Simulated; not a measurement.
**Carrier properties of AlN under load (space group R3m)**

```
AlN
1.0
   -0.03937     2.19279     2.19279
    2.19279    -0.03937     2.19279
    2.19279     2.19279    -0.03937
Al N
1 1
Direct
  0.99880   0.99880   0.99880
  0.25120   0.25120   0.25120
```

Calculation: r2SCAN with spin-orbit coupling, rigid bands (plane waves, PAW). Condition of this run: biaxial stress in (111) of -9 GPa (compression positive) (the target of the relaxation). How the cell was made: cell and atoms relaxed with PBEsol, then loaded as said.

| Quantity | Result |
|---|---|
| band gap | 3.75 eV |
| electron conductivity mass (300 K, dilute) | 0.38 mₑ |
| hole conductivity mass (300 K, dilute) | 1.09 mₑ |
| effective density of states N_c (300 K) | 1.8e19 cm⁻³ |
| effective density of states N_v (300 K) | 7.8e19 cm⁻³ |
| density-of-states mass, electrons | 0.80 mₑ |
| density-of-states mass, holes | 2.1 mₑ |
| Seebeck coefficient, n-type 1e19 cm⁻³, 300 K | -271 μV/K |
| best n-type power factor at 300 K for τ = 10 fs (best axis; densities from 1e16 to 1e21 cm⁻³ tried, whether or not they can be reached) | 7.8 μW/(cm·K²) at 1e20 cm⁻³ |
| Seebeck coefficient, p-type 1e19 cm⁻³, 300 K | 424 μV/K |

Rigid bands; masses and Seebeck coefficients take one relaxation time τ for all states and one kind of carrier; polarons and phonon drag are left out. Geometry: cell and atoms relaxed with PBEsol.

AlN under load (space group R3m) is not the form stable at room temperature and pressure; it is a metastable, high-pressure, high- or low-temperature or hypothetical form.
